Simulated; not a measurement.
**Pressure series in ZrSiO4**

Base system: ZrSiO4 (space group I4_1/amd, No. 141).

```xyz
12
Lattice="-3.3116 3.3116 2.9945 3.3116 -3.3116 2.9945 3.3116 3.3116 -2.9945" Properties=species:S:1:pos:R:3 pbc="T T T"
O      3.3116     2.0926    -1.0727
O      3.3116     1.2190     2.5699
O      3.3116    -1.2190     2.5699
O      0.0000     1.2190     1.9219
O      1.2190     0.0000     4.0672
O      4.5306     0.0000     0.4246
O      2.0926     0.0000     0.4246
O      2.0926     3.3116     1.0727
Si     0.0000     0.0000     2.9945
Si     3.3116     0.0000     1.4973
Zr     0.0000     3.3116     1.4973
Zr     0.0000     0.0000     0.0000
```

Cell and atoms are relaxed at each pressure.

All numbers come from r2SCAN, PAW, 500 eV (no spin-orbit coupling), earlier PAW set.

```csv
variant,lattice parameter a,smallest direct gap,band gap
base,6.623 Å,5.46 eV,5.25 eV
pressure −1 GPa,6.635 Å,5.43 eV,5.22 eV
pressure 3 GPa,6.589 Å,5.56 eV,5.33 eV
pressure 7 GPa,[?],5.69 eV,5.43 eV
pressure 15 GPa,6.478 Å,5.91 eV,5.62 eV
pressure 50 GPa,6.258 Å,6.53 eV,6.19 eV
pressure 100 GPa,6.056 Å,[?],6.61 eV
```

Problem. What belongs in the blanks?

Solution. 
- pressure 7 GPa, lattice parameter a: 6.549 Å
- pressure 100 GPa, smallest direct gap: 7.04 eV

Load acts through the strain it causes; cell and atoms are relaxed under it. Whether these cells are dynamically stable was not tested. No other phases were tried under pressure.
